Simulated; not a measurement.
## AlAs under a change: isotropic strain +3.11 %

The reference is AlAs in the zinc blende structure (space group F-43m, No. 216; a = 5.677 Å).

Now apply this change: an isotropic linear strain of +3.11 %, atoms relaxed at fixed cell.

Computed with r2SCAN (PAW; 500 eV plane waves; spin-orbit coupling left out), earlier PAW set. Γ-centred 10×10×10 mesh, Fermi–Dirac width 0.05 eV.

Space group: F-43m (No. 216) (base F-43m (No. 216))
Shortest interatomic distance: 2.534 Å (base 2.458 Å)
Energy relative to the base (free energy F): +43 meV/atom
Band gap: 1.87 eV (base 1.81 eV)
Gap character: direct at Γ (base indirect, Γ → X)
Width of the top valence band: 2.56 eV (base 2.85 eV)
Electron mass: 0.10 mₑ (at Γ) (base 0.82 mₑ along k, 0.24 mₑ across (at X))
Hole mass (degenerate bands, along [100]): 0.11, 0.51, 0.51 mₑ (at Γ) (base 0.14, 0.48, 0.48 mₑ (at Γ))
Valley order (the lowest conduction-band minima on the path, energy above the VBM, named in the base's zone): Γ 1.87 eV; X along ⟨100⟩ 1.94 eV; L along ⟨111⟩ 2.25 eV (base X along ⟨100⟩ 1.81 eV; L along ⟨111⟩ 2.62 eV; Γ 2.63 eV)

Effective masses come from finite differences of ±0.01 Å⁻¹. Along k means along the line from Γ to the band edge. Stability against distortions was not tested.
